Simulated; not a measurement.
Start from LaN in the rock salt structure (space group Fm-3m, No. 225; a = 5.250 Å; a model cell; relaxed with 0.1 eV smearing).

Method: PBEsol, without spin-orbit coupling.

Before the change:

| Item | Value |
|---|---|
| Pressure | 0.0 GPa |

It is then changed as follows: every lattice vector is shortened by 0.72 %, atoms relaxed at fixed cell.

### Question
Predict the new energy relative to the base and pressure.

### Answer
The energy increases by 3.5 meV/atom; the pressure goes from zero to 2.9 GPa.

The cells carry an imposed strain or load. Whether these cells are dynamically stable was not tested. The base started in P3_121 and relaxed to Fm-3m at this level. All final runs are without spin polarisation.
